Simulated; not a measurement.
# SiC: pressure series

Start from SiC (space group Pnma, No. 62; a = 5.875 Å, b = 3.141 Å, c = 5.197 Å).

Cell and atoms are relaxed at each pressure.

Levels (PAW): PBE (420 eV, no spin-orbit coupling); PBEsol (420 eV, without spin-orbit coupling).

The base cell above is that of PBE; each level relaxes its own structures.

| case | volume per atom, PBE | volume per atom, PBEsol |
|---|---|---|
| P = −2 GPa | 12.14 Å³ | ___ |
| P = −1 GPa | 12.06 Å³ | 11.86 Å³ |
| P = 0.3 GPa | 11.96 Å³ | ___ |
| P = 0.7 GPa | 11.93 Å³ | 11.73 Å³ |
| P = 1.5 GPa | 11.87 Å³ | ___ |
| P = 3 GPa | 11.76 Å³ | 11.54 Å³ |
| P = 5 GPa | 11.60 Å³ | ___ |
| P = 7.5 GPa | 11.40 Å³ | 11.14 Å³ |
| P = 10 GPa | 11.18 Å³ | 10.90 Å³ |

Question: Complete the table.

Answer: 
- P = −2 GPa, volume per atom, PBEsol: 11.94 Å³
- P = 0.3 GPa, volume per atom, PBEsol: 11.76 Å³
- P = 1.5 GPa, volume per atom, PBEsol: 11.67 Å³
- P = 5 GPa, volume per atom, PBEsol: 11.37 Å³

PBE lies above PBEsol in every row, by 0.20 Å³ to 0.28 Å³. They put the cases in the same order.

Each relaxation kept the symmetry of its starting cell; stability was not tested. The base is a generated model structure; SiC need not exist in this form. This is not the ambient-pressure structure of SiC.
